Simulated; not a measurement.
# Bulk modulus of Si (model structure, P-43m, No. 215, 7 atoms in the cell) at several levels of theory

No measured value is used here.

| level (code) | value (GPa) | cell (Å³/atom) |
|---|---|---|
| LDA | 86.7 | 17.37 |
| PBEsol | 86.4 | 17.62 |
| r²SCAN | 42.4 | 21.18 |

LDA, PBEsol, r²SCAN: the bulk modulus is −V dP/dV from two relaxed cells at ±2 % in volume. Each level is taken at its own relaxed cell. The cell is diamond-type silicon with one of its eight atoms missing. The relaxations end in different arrangements of the same symmetry: the four atoms at (x, x, x) sit at x = 0.190 in LDA and PBEsol, but at x = 0.239 in r²SCAN, close to their diamond sites. The r²SCAN row is thus for a more open structure, and its lower bulk modulus doesn't show how the functionals differ on one and the same structure. Cutoffs differ between the levels. The program's density-functional and Hartree–Fock values are scalar-relativistic unless marked +SOC, with PAW data made under PBE.

A model structure was made by putting elements into a prototype or built by hand; it is no filed structure, need not be a known phase, and can be a saddle point held by its symmetry.

The program is a code for electronic structure.
